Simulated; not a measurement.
## Gaps of 5 crystals under hydrostatic pressure

Cells relaxed with r2SCAN to the stress (compression positive), bands by r2SCAN with spin-orbit coupling, rigid bands (plane waves, PAW). The ln V is that of the volume.

```
Crystal                  gap unloaded (eV)  tension (GPa)  ln V (%)  gap (eV)  compression (GPa)  ln V (%)  gap (eV)
-----------------------  -----------------  -------------  --------  --------  -----------------  --------  --------
zincblende CdTe (F-43m)              0.906          -2.00      5.66     0.730               2.00     -4.47     1.048
zincblende ZnSe (F-43m)              1.750          -2.00      3.29     1.609               2.00     -2.86     1.872
rocksalt MgSe (Fm-3m)                2.344          -2.00      3.23     2.289               2.00     -2.85     2.392
zincblende ZnS (F-43m)               2.686          -2.00      2.69     2.562               2.00     -2.41     2.798
rocksalt MgS (Fm-3m)                 3.433          -2.00      2.64     3.377               2.00     -2.40     3.484
```

Task: Work out the change of the gap per unit ln V on each side. Which crystal answers most strongly to tension, and does the size follow the gap?

Result: 
| Crystal | tension (eV) | compression (eV) |
|---|---|---|
| CdTe (F-43m) | -3.1 | -3.2 |
| ZnSe (F-43m) | -4.3 | -4.3 |
| MgSe (Fm-3m) | -1.7 | -1.7 |
| ZnS (F-43m) | -4.6 | -4.6 |
| MgS (Fm-3m) | -2.1 | -2.1 |

Strongest under tension, with those that 0.01 eV in the gaps can't tell from it: ZnSe (F-43m), ZnS (F-43m). The rank correlation of the size under tension with the unloaded gap is -0.10. In all 5 crystals the two values have the same sign, so none shows a turning point of the gap near zero load.

Gaps are resolved to about 0.01 eV, and the values are means up to the load shown; the lowest valley can differ between crystals and loads. Every relaxation keeps its starting phase, so transitions and fracture can't show.
